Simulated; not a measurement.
Start of a relaxation of (AlN)12/(GaN)4 wurtzite (0001) superlattice on GaN:

```yaml
crystal:
  lattice:
    - [3.21814, 0.00000, 0.00000]
    - [-1.60907, 2.78699, 0.00000]
    - [0.00000, 0.00000, 40.02203]
  atoms:
    - { symbol: Al, position: [0.33333, 0.66667, 0.00000] }
    - { symbol: N, position: [0.33333, 0.66667, 0.04625] }
    - { symbol: Al, position: [0.66667, 0.33333, 0.06150] }
    - { symbol: N, position: [0.66667, 0.33333, 0.10774] }
    - { symbol: Al, position: [0.33333, 0.66667, 0.12299] }
    - { symbol: N, position: [0.33333, 0.66667, 0.16924] }
    - { symbol: Al, position: [0.66667, 0.33333, 0.18449] }
    - { symbol: N, position: [0.66667, 0.33333, 0.23074] }
    - { symbol: Al, position: [0.33333, 0.66667, 0.24599] }
    - { symbol: N, position: [0.33333, 0.66667, 0.29223] }
    - { symbol: Al, position: [0.66667, 0.33333, 0.30748] }
    - { symbol: N, position: [0.66667, 0.33333, 0.35373] }
    - { symbol: Al, position: [0.33333, 0.66667, 0.36898] }
    - { symbol: N, position: [0.33333, 0.66667, 0.41523] }
    - { symbol: Al, position: [0.66667, 0.33333, 0.43048] }
    - { symbol: N, position: [0.66667, 0.33333, 0.47672] }
    - { symbol: Al, position: [0.33333, 0.66667, 0.49197] }
    - { symbol: N, position: [0.33333, 0.66667, 0.53822] }
    - { symbol: Al, position: [0.66667, 0.33333, 0.55347] }
    - { symbol: N, position: [0.66667, 0.33333, 0.59971] }
    - { symbol: Al, position: [0.33333, 0.66667, 0.61497] }
    - { symbol: N, position: [0.33333, 0.66667, 0.66121] }
    - { symbol: Al, position: [0.66667, 0.33333, 0.67646] }
    - { symbol: N, position: [0.66667, 0.33333, 0.72271] }
    - { symbol: Ga, position: [0.33333, 0.66667, 0.73895] }
    - { symbol: N, position: [0.33333, 0.66667, 0.78822] }
    - { symbol: Ga, position: [0.66667, 0.33333, 0.80446] }
    - { symbol: N, position: [0.66667, 0.33333, 0.85373] }
    - { symbol: Ga, position: [0.33333, 0.66667, 0.86997] }
    - { symbol: N, position: [0.33333, 0.66667, 0.91924] }
    - { symbol: Ga, position: [0.66667, 0.33333, 0.93549] }
    - { symbol: N, position: [0.66667, 0.33333, 0.98475] }
```

Computed with PBE (plane waves to 420 eV, PAW). No spin–orbit coupling. Its k-point mesh 9×9×1, Fermi–Dirac width 0.01 eV.

Held fixed: cell quantities a, b, angles; free forces relaxed under 0.02 eV/Å.

What does it relax into, and how much energy is released?

The energy falls by 0.330 eV, and the end has space group P3m1, which the start had and the run cannot lower.

```yaml
crystal:
  lattice:
    - [3.21814, 0.00000, 0.00000]
    - [-1.60907, 2.78699, 0.00000]
    - [0.00000, 0.00000, 40.14094]
  atoms:
    - { symbol: Al, position: [0.33333, 0.66667, 0.99874] }
    - { symbol: N, position: [0.33333, 0.66667, 0.04649] }
    - { symbol: Al, position: [0.66667, 0.33333, 0.06034] }
    - { symbol: N, position: [0.66667, 0.33333, 0.10805] }
    - { symbol: Al, position: [0.33333, 0.66667, 0.12189] }
    - { symbol: N, position: [0.33333, 0.66667, 0.16960] }
    - { symbol: Al, position: [0.66667, 0.33333, 0.18346] }
    - { symbol: N, position: [0.66667, 0.33333, 0.23117] }
    - { symbol: Al, position: [0.33333, 0.66667, 0.24502] }
    - { symbol: N, position: [0.33333, 0.66667, 0.29273] }
    - { symbol: Al, position: [0.66667, 0.33333, 0.30658] }
    - { symbol: N, position: [0.66667, 0.33333, 0.35429] }
    - { symbol: Al, position: [0.33333, 0.66667, 0.36815] }
    - { symbol: N, position: [0.33333, 0.66667, 0.41586] }
    - { symbol: Al, position: [0.66667, 0.33333, 0.42971] }
    - { symbol: N, position: [0.66667, 0.33333, 0.47742] }
    - { symbol: Al, position: [0.33333, 0.66667, 0.49127] }
    - { symbol: N, position: [0.33333, 0.66667, 0.53898] }
    - { symbol: Al, position: [0.66667, 0.33333, 0.55283] }
    - { symbol: N, position: [0.66667, 0.33333, 0.60055] }
    - { symbol: Al, position: [0.33333, 0.66667, 0.61440] }
    - { symbol: N, position: [0.33333, 0.66667, 0.66211] }
    - { symbol: Al, position: [0.66667, 0.33333, 0.67594] }
    - { symbol: N, position: [0.66667, 0.33333, 0.72375] }
    - { symbol: Ga, position: [0.33333, 0.66667, 0.73956] }
    - { symbol: N, position: [0.33333, 0.66667, 0.78920] }
    - { symbol: Ga, position: [0.66667, 0.33333, 0.80476] }
    - { symbol: N, position: [0.66667, 0.33333, 0.85443] }
    - { symbol: Ga, position: [0.33333, 0.66667, 0.86999] }
    - { symbol: N, position: [0.33333, 0.66667, 0.91966] }
    - { symbol: Ga, position: [0.66667, 0.33333, 0.93530] }
    - { symbol: N, position: [0.66667, 0.33333, 0.98508] }
```
